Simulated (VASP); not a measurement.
**BaF2: stress against strain**

BaF2 (fluorite, Fm-3m, 20.723 Å³/atom and stress up to 0.22 GPa in the relaxed cell, cube axes along x, y and z) under an equal strain ε along x and y, with z held. PBE in VASP (plane waves, PAW), 600 eV, 8×8×8 Γ-centred mesh, Gaussian smearing 0.05 eV; ions are relaxed, or left where forces stay under 0.02 eV/Å, within the symmetry of each cell. Stress is positive for a compressed cell.

Here s stands for strain and y for stress xx.

```csv
strain (%),stress xx (GPa)
-3.00,?
-1.50,1.75
-1.00,1.07
-0.50,0.41
0.00,-0.22
0.50,-0.82
1.00,-1.39
1.50,-1.94
```

Taking a straight line for y over the 7 complete rows: Means: s 0, y -0.163. About the means, the sum of products is -8.6100 and the sum of squares of s is 7.0000; the slope is their ratio. Least squares gives y = -0.163 - 1.2300·s. Residuals (row less fit): 0.068, 0.003, -0.042, -0.057, -0.042, 0.003, 0.068; standard error 0.057 (degrees of freedom: 5). The slope gives the elastic constants C11 + C12 = 123 ± 2 GPa (± standard error of the fit, which holds the terms cut off).

Q: Predict the withheld y at s = -3.00 from the fit, and compare with the calculation.

A: y = -0.163 - 1.2300 × (-3.0) = 3.527 GPa. The calculation gives 3.99 GPa, 0.463 GPa above the prediction (7.8 % of the range of y in the table). The row lies outside the fitted rows, so this is an extrapolation. From the scatter of the fitted rows alone, a prediction at this place has a standard error of 0.088 GPa, so the miss is 5.3 times that.

A polynomial of degree 2 through the 12 other runs of the series gives 3.97 there, so most of the miss is curvature that the fit leaves out. Rows are the converged runs of the series near zero and its far end, less any whose ions stayed unrelaxed beside relaxed ones; series whose fitted rows scatter by over a few per cent of the range, as at a crossing or softening among them, aren't shown in this form. Most that stay on the fit to the last digits aren't either.
